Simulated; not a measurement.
Consider CaMg₂Bi₂ (space group P-3m1, No. 164; a = 4.735 Å, c = 7.598 Å).

Structures relaxed with the program, PBEsol, PAW, cutoff 420 eV, spin-orbit coupling left out.

Base:

Simulated powder pattern, Cu Kα1, λ = 1.54056 Å (kinematic, ideal powder, no thermal factors, no anomalous dispersion; the 14 strongest lines at most, above 2 %, up to 2θ = 90°):

```json
[
 {"2θ (°)": "21.66", "I/Imax (%)": "23", "hkl": "(100)"},
 {"2θ (°)": "23.40", "I/Imax (%)": "24", "hkl": "(002)"},
 {"2θ (°)": "24.65", "I/Imax (%)": "100", "hkl": "(011)"},
 {"2θ (°)": "32.09", "I/Imax (%)": "35", "hkl": "(012)"},
 {"2θ (°)": "37.98", "I/Imax (%)": "40", "hkl": "(110)"},
 {"2θ (°)": "41.89", "I/Imax (%)": "35", "hkl": "(103)"},
 {"2θ (°)": "45.09", "I/Imax (%)": "27", "hkl": "(112)"},
 {"2θ (°)": "45.80", "I/Imax (%)": "20", "hkl": "(201)"},
 {"2θ (°)": "50.55", "I/Imax (%)": "9.9", "hkl": "(202)"},
 {"2θ (°)": "57.81", "I/Imax (%)": "14", "hkl": "(023)"},
 {"2θ (°)": "60.96", "I/Imax (%)": "18", "hkl": "(121)"},
 {"2θ (°)": "62.66", "I/Imax (%)": "11", "hkl": "(114)"},
 {"2θ (°)": "64.93", "I/Imax (%)": "9.3", "hkl": "(122)"},
 {"2θ (°)": "71.28", "I/Imax (%)": "15", "hkl": "(213)"}
]
```

It is then changed as follows: every Mg is replaced by Be; the structure is relaxed again.

Task: Predict the new powder pattern.

Result: 
Simulated powder pattern, Cu Kα1, λ = 1.54056 Å (kinematic, ideal powder, no thermal factors, no anomalous dispersion; the 14 strongest lines at most, above 2 %, up to 2θ = 90°):

```tsv
2θ (°)	I/Imax (%)	hkl
24.08	15	(100)
24.17	22	(002)
26.99	100	(011)
34.38	29	(102)
42.36	27	(110)
44.29	24	(013)
49.36	20	(112)
50.95	18	(201)
55.65	7.3	(022)
62.95	8.9	(203)
67.15	9.0	(114)
68.35	16	(121)
72.35	6.8	(212)
78.83	9.6	(123)
```

The indices refer to each structure's own conventional cell; one index is shown for lines that coincide.

Stability against distortions was not tested. As relaxed here, CaBe2Bi2 is a hypothetical phase, not in the database extracts checked.
